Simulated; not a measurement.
# Unnamed-code run on NiSi₂ (P1, 3 atoms in the cell): self-consistent single point

Computed with PBE, PAW files (plane waves; the unnamed code).

Input as run:

Unnamed-code input:
```yaml
crystal:
  lattice:
    - [0.00000000, 2.70500000, 2.70500000]
    - [2.70500000, 0.00000000, 2.70500000]
    - [2.70500000, 2.70500000, 0.00000000]
  atoms:
    - { symbol: Si, position: [0.25159200, 0.27128600, 0.23782400] }
    - { symbol: Si, position: [0.74034500, 0.74185200, 0.75848200] }
    - { symbol: Ni, position: [0.00806300, -0.01313800, 0.00369500] }
kpoints:
  mp_grid: { grid: [8, 8, 8] }
hamiltonian:
  xc: pbe
  pseudopotentials: { paw: { folder: ./paw }, kind: paw }
scf:
  occupations: { method: gaussian, width: 0.0147 Ry }
output:
  forces: true
  eigenvalues: true
  stress: true
```

The program printed (abridged):

```
WARN basis.ecutwfc = 420 eV, the default
Pseudopotentials: kind: paw
Pseudopotential: Si, paw, valence charge 4
Pseudopotential: Ni, paw, valence charge 18
Crystal: 3 atoms, lattice volume = 39.585 Å³
Basis set: ecut = 420 eV, 749 PW (Γ), exchange–correlation on 54×54×54 points (8 copies of the dense FFT grid, shifted against one another)
Bands: 17, of which v1, the nominal top of the filled ones, is band 13 counted from 1 (12 counted from 0)
Symmetry: 1 space group operations
Space group: P1 (ITA 1), of the structure as read, at distance tolerance 3.4e-5 Å
k-points: 260 of 512 (time reversal used)
Initial density: superposition of atomic densities (chi_scale 0.1, normalization cell, long waves kept (reshape's long-wave potential 0.00 eV rms))
Initial wavefunctions: pseudopotential atomic-orbital guess
Eigensolver: davidson
Functional: x = pbe(κ = 0.804, μ = 0.2195149727645171), c = pbe(β = 0.06672455060314922)
SCF iter   1: F=—  HF=-7113.245519 eV  |F-HF|=—  |Δ(HF+E_count)|=         —  Δρ=9.48e-2  dr2=4.35e0  ethr=3.10e-3  ⟨swp⟩=5.4  Hψ=22579  notcnv=0
all-band conjugate gradients solve this SCF's bands
preconditioner: auto → Kerker (q_TF=auto, 2.544 Å⁻¹)
SCF iter   2: F=—  HF=-7112.677299 eV  |F-HF|=—  |Δ(HF+E_count)|=   5.68e-1  Δρ=3.87e-2  dr2=1.06e0  ethr=3.10e-3  ⟨swp⟩=2.8  Hψ=8911  notcnv=0  defer=12
SCF iter   3: F=—  HF=-7112.388823 eV  |F-HF|=—  |Δ(HF+E_count)|=   2.88e-1  Δρ=2.29e-2  dr2=2.62e-1  ethr=3.10e-3  ⟨swp⟩=3.0  Hψ=7834  notcnv=0  defer=12
SCF iter   4: F=—  HF=-7112.350074 eV  |F-HF|=—  |Δ(HF+E_count)|=   3.87e-2  Δρ=1.08e-2  dr2=3.36e-2  ethr=1.01e-3  ⟨swp⟩=2.0  Hψ=7318  notcnv=0  defer=8
SCF iter   5: F=—  HF=-7112.351106 eV  |F-HF|=—  |Δ(HF+E_count)|=   1.03e-3  Δρ=5.53e-3  dr2=1.06e-2  ethr=1.29e-4  ⟨swp⟩=2.3  Hψ=6400  notcnv=0  defer=5
SCF iter   6: F=—  HF=-7112.350714 eV  |F-HF|=—  |Δ(HF+E_count)|=   3.92e-4  Δρ=2.61e-3  dr2=2.61e-3  ethr=4.08e-5  ⟨swp⟩=1.0  Hψ=4415  notcnv=0  defer=5
SCF iter   7: F=—  HF=-7112.350611 eV  |F-HF|=—  |Δ(HF+E_count)|=   1.03e-4  Δρ=4.09e-4  dr2=7.05e-5  ethr=1.00e-5  ⟨swp⟩=1.1  Hψ=4506  notcnv=0  defer=5
SCF iter   8: F=—  HF=-7112.350624 eV  |F-HF|=—  |Δ(HF+E_count)|=   1.31e-5  Δρ=3.83e-5  dr2=5.86e-7  ethr=2.71e-7  ⟨swp⟩=2.3  Hψ=6283  notcnv=0  defer=5
SCF iter   9: F=-7112.350625 eV  HF=-7112.350625 eV  |F-HF|=7.52e-9  |Δ(HF+E_count)|=   4.39e-7  Δρ=7.67e-6  dr2=1.48e-8  ethr=3.85e-10  ⟨swp⟩=6.9  Hψ=24146  notcnv=0
SCF 1 converged in 9 iterations: F = -7112.350625 eV  dr2 = 1.48e-8
SCF converged after 9 iterations
Free energy (F): -7112.350625 eV
Harris-Foulkes:  -7112.350625 eV  (|F-HF|=7.52e-9)
Internal energy: -7112.332667 eV  (E = F + TS)
E sigma→0 (E₀):  -7112.341646 eV
Entropy (-TS):   -0.017957 eV (-5.986 meV/atom)
Fermi energy:    13.118392 eV
--- Per-component energies (eV) ---
  E_band       = -347.209699
  E_kinetic    = 429.212857
  E_local      = -4209.311828  (includes V_loc(G=0)·N_el)
  E_nonlocal   = -78.367620
  E_hartree    = 2177.093196
  E_xc         = -229.860578
  E_vxc        = -246.778842  (∫ρ·V_xc dr)
  E_paw        = -2676.204489  (= ΣΔE_a)
  E_vpaw       = -596.152363  (= ΣTr[D̂ρ^β])
  E_aug_tail   = 0.001011  (compensation charges beyond the density's cutoff)
  E_ewald      = -2524.895215
  E_smearing   = -0.017957  (= −TS)
  E_closure    = 0.000000  (closes the sum)
  Σ components = -7112.350625   (vs F -7112.350625, Δ=0.00e0)
--- Forces (eV/Å), atoms counted from 1 ---
  atom   1  Si    -0.40127075     0.44424435    -0.75486620
  atom   2  Si    -0.10303347     0.13562764     0.50112798
  atom   3  Ni     0.50429557    -0.57986328     0.25373352
  max |Σ_I F_I| component: 8.70e-6 eV/Å
--- Stress (GPa, compression-positive) ---
        3.547326      -3.776713       1.069872
       -3.776713       3.499487      -1.055049
        1.069872      -1.055049       4.136827
  P = ⅓ Tr σ = 3.7279 GPa (37.279 kbar)
  The stress holds the Pulay correction. Without it, at fixed plane waves, as pw.x and ABINIT print it: P = 3.6923 GPa
--- Band table (eV; the first three rows and the last of 260) ---
  k-point 0: bands = ["-91.4608", "-51.9040", "-51.8556", "-51.8226", "-0.6951", "7.8866", "7.9384", "8.0322", "9.6548", "9.6716", "12.8389", "14.7819", "14.8484", "14.8774", "15.1364", "15.4886", "15.6476"]
  k-point 1: bands = ["-91.4608", "-51.9041", "-51.8557", "-51.8227", "-0.4663", "7.5179", "7.9663", "8.0240", "9.6189", "9.6419", "12.3432", "13.6689", "13.9906", "14.1469", "15.9469", "16.0668", "17.1449"]
  k-point 2: bands = ["-91.4608", "-51.9042", "-51.8559", "-51.8230", "0.2096", "6.2765", "8.1299", "8.1447", "9.5808", "9.6351", "10.8104", "12.8632", "13.2724", "14.2244", "15.4308", "15.6944", "16.5268"]
  k-point 259: bands = ["-91.4608", "-51.9043", "-51.8561", "-51.8233", "2.3643", "3.3071", "8.2186", "8.3627", "9.5706", "9.8233", "9.9139", "11.5477", "12.1035", "14.6983", "14.7551", "15.2084", "15.7587"]
```

The run converged in 9 iterations.

The starting cell has typed, rounded lattice constants, without a prior relaxation at this level. Its atoms were displaced at random from the sites of space group no. 225. Spin polarisation is off. With a pressure of about 4 GPa the cell is away from its equilibrium volume at this level. The unnamed code's pressure includes its estimate of the finite-basis (Pulay) stress.
